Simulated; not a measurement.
**A computed series for HfS2: alloy series**

Take HfS2 in the CdI2 type structure (space group P-3m1, No. 164; a = 3.5475 Å, c = 5.5768 Å; layered, stacked along the Cartesian z axis) as the base.

The other end (x = 1) is ZrS2 in the CdI2 type structure (space group P-3m1, No. 164; layered, stacked along the Cartesian z axis): 20.48 Å³/atom, gap 0.29 eV.

Zr replaces a fraction x of Hf; each row is one arrangement (x, atoms in the cell, starting space group or random), fully relaxed.

All numbers come from PBEsol-D3(BJ), spin-orbit coupling left out.

| Zr fraction x | band gap (eV) |
|---|---|
| 0 | 0.45 |
| 0.333 (R-3, 9 atoms) | 0.38 |
| 0.333 (P-31m, 9 atoms) | 0.38 |
| 0.5 (P-1, 12 atoms) | 0.35 |
| 0.667 (P-31m, 9 atoms) | ? |
| 0.75 (P2/m, 12 atoms) | 0.31 |
| 1 | 0.29 |

Question: Fit E_g(x) = (1 − x) E_g(0) + x E_g(1) − b x(1 − x) with the ends held to the rows shown and predict the withheld row.

Answer: Least squares on the printed values gives b = 0.08 eV (largest residual 0.00 eV); this predicts a gap of 0.33 eV, where the straight line alone (b = 0) predicts 0.34 eV. The run gives 0.33 eV, in agreement.

These are small ordered cells, not random alloys; other orderings at the same x differ. Spin-orbit coupling, missing from the scalar runs, can matter with Hf. Stability against distortions was not tested. A zero or small gap of ZrS2 can be the functional's error rather than a property of the material.
